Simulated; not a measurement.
For Zr₂Cu (I4/mmm, No. 139), LDA (PAW) gives:

- lattice parameter a: 3.155 Å
- c axis length: 10.943 Å

**Question.** What does PBE (plane waves, PAW) give for the same quantities?

**Answer.** 
- lattice constant a: 3.230 Å (goes up by 2.4 %)
- lattice parameter c: 11.214 Å (goes up by 2.5 %)

Changes are worked out from the printed values.

Unless a cell is named, each level is at its own relaxed cell (LDA 18.16, PBE 19.50 Å³/atom).

The program's density-functional and Hartree–Fock values are scalar-relativistic unless marked +SOC, with PAW data made under PBE.

The program is a first-principles code.
